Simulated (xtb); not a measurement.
xtb 6.7.1, GFN2-xTB: Si(Cl)(NMe2)2(OtBu) (CN(C)[Si](Cl)(OC(C)(C)C)N(C)C), 34 atoms. The geometry is a generated start, not checked to be a minimum at this level.

```
Item                                                                                                            Value
------------------------  -------------------------------------------------------------------------------------------
method                                                                                                       GFN2-xTB
--acc                                                                                                     1 (default)
--etemp (K)                                                                                             300 (default)
detailed input (--input)  none: ANC optimiser, Lindh (1995) Hessian, microcycle=20, maxdispl=1.0, hlow=0.01 (default)
basis functions                                                                                                    85
valence electrons                                                                                                  80
```

The structure is relaxed from this start with --opt LEVEL for the levels crude, sloppy, loose, lax, normal, tight, vtight, extreme, once each. Up to the end of the extreme run atoms move by at most 0.95 Å along an axis.

Q: What is the loosest level that ends within 5 meV of the extreme run, and how many cycles does it take?

A: normal: 36 cycles against 57, ending 0.41 meV above.

```tsv
level	cycles	energy above the extreme run (meV)	gradient norm (eV/Å)
crude	1	31	0.17
sloppy	1	31	0.17
loose	1	31	0.17
lax	3	30	0.10
normal	36	0.41	0.030
tight	41	0.17	0.013
vtight	54	under 0.01	0.0035
extreme	57	—	0.0012
```
